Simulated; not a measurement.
**By hand: formation energy of InP (P6₃/mmc) from the elements**

This concerns the formation energy of InP (P6₃/mmc) from the elements. Reaction: P (black phosphorus) + In (I4/mmm) → InP (P6₃/mmc). Negative: the products are lower in energy. The value is per atom of the solid.

InP (P6₃/mmc), 4 atoms in the cell; this is a structure built by hand that this text hasn't matched to a measured one. Conventional cell: a = 4.4258 Å, b = 4.4258 Å, c = 5.8169 Å, α = 90.00°, β = 90.00°, γ = 120.00°.

Setting: static, neutral cells (PAW) whose structures rest at the PBE+D3(BJ) level. The program runs with its default PAW set. Other levels take these structures. The lattices are those relaxed with PBE+D3(BJ), so at other levels the solids can be strained, which adds to the spread. The runs are scalar-relativistic, without spin-orbit coupling.

Total energies of the cells in eV, at zero smearing width. They compare only within one column; the weights balance every element.

```json
[
 {"cell": "InP (P6₃/mmc)", "atoms": "4", "weight": "+2", "PBE+D3(BJ)": "-12708.26195", "RPBE": "-12730.34738"},
 {"cell": "P (black phosphorus)", "atoms": "4", "weight": "−1", "PBE+D3(BJ)": "-3024.16021", "RPBE": "-3035.41483"},
 {"cell": "In (I4/mmm)", "atoms": "1", "weight": "−4", "PBE+D3(BJ)": "-5598.17602", "RPBE": "-5606.24159"}
]
```

PBE+D3(BJ): 2 × (-12708.26195) − (-3024.16021) − 4 × (-5598.17602) = 0.340 eV; dividing by 8 atoms gives 0.04 eV/atom.

RPBE: 2 × (-12730.34738) − (-3035.41483) − 4 × (-5606.24159) = -0.314 eV; dividing by 8 atoms gives -0.04 eV/atom.

What follows from the PBE+D3(BJ) value: A formula unit of InP has 2 atoms, so it forms with 0.0426 × 2 = 0.085 eV, or 8.2 kJ/mol at 96.485 kJ/mol per eV.
